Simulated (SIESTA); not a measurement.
SIESTA run on the (001) slab of HgF (cut from a parent of space group no. 139; 24 atoms in the cell): relaxation of the atoms.

Level of theory: LDA PW92, numerical atomic orbitals TZP, PseudoDojo LDA standard norm-conserving potentials (rewritten from UPF to PSML) in SIESTA 5.4.2.

The change in words: 24 atoms deep slab; MD.TypeOfRun: default → FIRE; MD.Steps: default → 40; MD.MaxForceTol: default → 0.02 eV/Ang. Reference geometry:
```
CELL_PARAMETERS angstrom
      3.66993     0.00000     0.00000
      0.00000     3.66993     0.00000
      0.00000     0.00000    22.51990
ATOMIC_POSITIONS crystal
  Hg 0.50000 0.50000 0.44319
  Hg 0.00000 0.00000 0.31084
  F  0.50000 0.50000 0.34659
  F  0.00000 0.00000 0.40744
  Hg 0.00000 0.00000 0.68916
  Hg 0.50000 0.50000 0.55681
  F  0.00000 0.00000 0.59256
  F  0.50000 0.50000 0.65341
```

Reference input (self-consistent single point, DFT, LDA PW92, numerical atomic orbitals TZP, PseudoDojo LDA standard norm-conserving potentials (rewritten from UPF to PSML)): XC.functional = LDA; XC.authors = PW92; potentials = PseudoDojo LDA standard; PAO.BasisSize = TZP; PAO.EnergyShift = 0.01 Ry; MeshCutoff = 400 Ry; kgrid.MonkhorstPack = 3 3 1; OccupationFunction = FD; ElectronicTemperature = 580.23 K; MaxSCFIterations = 150; SCF.Mixer.Method = Pulay; SCF.Mixer.Weight = 0.25. This run's input differs from it in these lines:

```diff
@@ -4,3 +4,3 @@
 
-NumberOfAtoms                8
+NumberOfAtoms                24
 NumberOfSpecies              2
@@ -14,3 +14,3 @@
      0.000000000    6.935155038    0.000000000
-     0.000000000    0.000000000   42.556450913
+     0.000000000    0.000000000   84.427751384
 %endblock LatticeVectors
@@ -18,10 +18,26 @@
 %block AtomicCoordinatesAndAtomicSpecies
-     3.467577519    3.467577519   18.860593480  1
-     0.000000000    0.000000000   13.228076976  1
-     3.467577519    3.467577519   14.749512653  2
-     0.000000000    0.000000000   17.339200360  2
-     0.000000000    0.000000000   29.328373937  1
-     3.467577519    3.467577519   23.695857433  1
-     0.000000000    0.000000000   25.217250553  2
-     3.467577519    3.467577519   27.806938260  2
+     3.467577519    3.467577519   18.860653093  1
+     0.000000000    0.000000000   13.228055659  1
+     3.467577519    3.467577519   14.749528167  2
+     0.000000000    0.000000000   17.339180585  2
+     0.000000000    0.000000000   29.328427848  1
+     3.467577519    3.467577519   23.695830414  1
+     0.000000000    0.000000000   25.217302922  2
+     3.467577519    3.467577519   27.806955340  2
+     3.467577519    3.467577519   39.796118175  1
+     0.000000000    0.000000000   34.163605170  1
+     3.467577519    3.467577519   35.685077677  2
+     0.000000000    0.000000000   38.274730096  2
+     0.000000000    0.000000000   50.263892931  1
+     3.467577519    3.467577519   44.631633208  1
+     0.000000000    0.000000000   46.152852433  2
+     3.467577519    3.467577519   48.742673706  2
+     3.467577519    3.467577519   60.731920969  1
+     0.000000000    0.000000000   55.099323536  1
+     3.467577519    3.467577519   56.620796043  2
+     0.000000000    0.000000000   59.210448462  2
+     0.000000000    0.000000000   71.199695725  1
+     3.467577519    3.467577519   65.567098291  1
+     0.000000000    0.000000000   67.088570799  2
+     3.467577519    3.467577519   69.678223217  2
 %endblock AtomicCoordinatesAndAtomicSpecies
@@ -47,2 +63,5 @@
 Diag.ParallelOverK           true
+MD.TypeOfRun                 FIRE
+MD.Steps                     40
+MD.MaxForceTol               0.02 eV/Ang
 WriteForces                  true
```

Log, with long lists cut:

```
        iscf     Eharris(eV)        E_KS(eV)     FreeEng(eV)     dDmax    Ef(eV) dHmax(eV)
   scf:    1   -62000.771039   -62184.062870   -62184.210766  3.896963 -0.155678 42.681086
   scf:    2   -61965.006914   -62223.914418   -62223.968350  4.633548 -1.462406106.092152
   scf:    3   -61953.824586   -62327.803432   -62327.916755  4.435092 -1.912503 87.053079
   scf:    4   -62422.479971   -62419.548568   -62419.586220  1.763242 -2.461453  8.855269
   scf:    5   -62421.581701   -62421.531998   -62421.557960  0.429877 -2.393021  9.799466
   scf:    6   -62420.446544   -62422.000140   -62422.030410  0.420659 -2.468945  7.565550
   [... lines left out ...]
   scf:   16   -62423.101723   -62423.101724   -62423.135249  0.000414 -2.995754  0.005576
   scf:   17   -62423.101725   -62423.101724   -62423.135249  0.000231 -2.995571  0.001023
   scf:   18   -62423.101724   -62423.101724   -62423.135249  0.000060 -2.995502  0.000821
   scf:   19   -62423.101724   -62423.101724   -62423.135249  0.000020 -2.995445  0.000675
   scf:   20   -62423.101724   -62423.101724   -62423.135249  0.000038 -2.995412  0.000451
   scf:   21   -62423.101724   -62423.101724   -62423.135249  0.000018 -2.995384  0.000039
   scf:   22   -62423.101724   -62423.101724   -62423.135249  0.000004 -2.995378  0.000081
SCF Convergence by DM+H criterion
max |DM_out - DM_in|         :     0.0000044105
max |H_out - H_in|      (eV) :     0.0000810156
SCF cycle converged after 22 iterations

Using DM_out to compute the final energy and forces

siesta: E_KS(eV) =           -62423.1017

siesta: E_KS - E_eggbox =    -62423.1017

siesta: Atomic forces (eV/Ang):
     1    0.000000    0.000000   -0.079961
   [... lines left out ...]
outcell: Cell volume (Ang**3)        :    601.7290
        iscf     Eharris(eV)        E_KS(eV)     FreeEng(eV)     dDmax    Ef(eV) dHmax(eV)
siesta: FreeEng =    -62426.195457
siesta: Cell volume =        601.729038 Ang**3
siesta:         -74.03788021        -60.48184067  kBar
   [... lines left out ...]
     4    -0.416474    7.416474  F
     5     0.409139   19.590861  Hg
     6     0.425877   19.574123  Hg
     7    -0.397802    7.397802  F
     8    -0.410928    7.410928  F
     9     0.419302   19.580698  Hg
    10     0.419559   19.580441  Hg
    11    -0.419148    7.419148  F
    12    -0.419358    7.419358  F
    13     0.419549   19.580451  Hg
    14     0.419277   19.580723  Hg
    15    -0.419340    7.419340  F
    16    -0.419087    7.419087  F
    17     0.425882   19.574118  Hg
    18     0.409056   19.590944  Hg
    19    -0.410851    7.410851  F
    20    -0.397787    7.397787  F
    21     0.389679   19.610321  Hg
    22     0.392235   19.607765  Hg
    23    -0.416478    7.416478  F
    24    -0.392117    7.392117  F
 Total     0.000000

siesta: Electric dipole (a.u.)  =   -0.000000    0.000000    0.000056
siesta: Electric dipole (Debye) =   -0.000000    0.000000    0.000142
```

The relaxation ended unconverged. 

The starting cell comes from a database of computed structures (which also holds hypothetical and non-ambient phases and stackings), without a prior relaxation at this level. The slab is cut from that crystal, and its faces start unrelaxed. Its lattice was rescaled by up to half a per cent. Values carry the incompleteness of an atom-centred basis.

Cost on one core of a shared machine: roughly 30 min.
